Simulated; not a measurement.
## H on the unreconstructed (100) surface of rock-salt YN (top plane N + Y), one in a 2x2 cell, started at the site 'top Y'

The numbers are results of r2SCAN, at the PBE geometry and the start's symmetry (plane waves to 500 eV, PAW), not measurements.

Model: 33-atom slab, 7.4 Å thick at the start under the adsorbate (thin: gaps and levels are the slab's own), 3x3x1 mesh, Fermi-Dirac 0.01 eV, dipole correction, single point; on the structure that PBE left; spin-polarised, no spin-orbit, no U, no dispersion correction. The slab shows no gap on its mesh. The program's check for a lower electronic state was not made.

```json
{
  "adsorption energy against ½ H2(g) at the same level": "1.81 eV",
  "work_function_of_the_top_face": "5.07 eV",
  "shift_of_the_top_vacuum_level_against_the_same_slab_when_clean": "1.64 eV",
  "height_of_the_binding_atom_over_the_top_host_atoms": "2.341 Å",
  "magnetic_moment_of_the_cell": "0.55 μB",
  "nearest_host_atoms_of_the_binding_atom": "Y at 2.17 Å, N at 3.44 Å, N at 3.44 Å",
  "host_atoms_bonded_to_the_adsorbate_at_the_end": "Y",
  "cost": "around 4 core-minutes (rough)"
}
```

A negative energy means that adsorption releases energy.
